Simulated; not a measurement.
Band offset of CdSe/AgI (110) on CdSe by the potential line-up, from a (110) superlattice of 7 layers of CdSe and 7 of AgI (both in the zinc blende type), in-plane lattice that of CdSe; the cell holds Cd7Se7Ag7I7 (CdSe and AgI held in this type, which need not be the stable form). Offsets are the edge of AgI less that of CdSe.

Levels used, each named beside its values: PBE (plane waves to 420 eV, PAW); HSE06 (plane waves to 420 eV, PAW). Geometries and values that name no level are of the first. Spin–orbit coupling is left out; PBE gaps are too small against experiment; with elements this heavy it can move edges by tenths of an eV. Its k-point mesh 6×4×1, Fermi–Dirac width 0.01 eV. HSE06 ran on meshes of its own (5×3×5, 5×3×4); its edges and gaps are taken over the mesh and over extra points off it, mostly where PBE has its edges.

```tsv
quantity (eV)	CdSe	AgI
valence edge over the bulk's mean potential (HSE06)	-0.226	-0.549
conduction edge over the same (HSE06)	1.184	1.836
```

In the superlattice the mean electrostatic potential energy in AgI lies +0.562 eV against that in CdSe (PBE).

Question: Work out the offsets and the type of alignment.

Answer: Valence: -0.549 − (-0.226) + (+0.562) = +0.24 eV. Conduction: 1.836 − (1.184) + (+0.562) = +1.21 eV. The junction is type II (staggered).
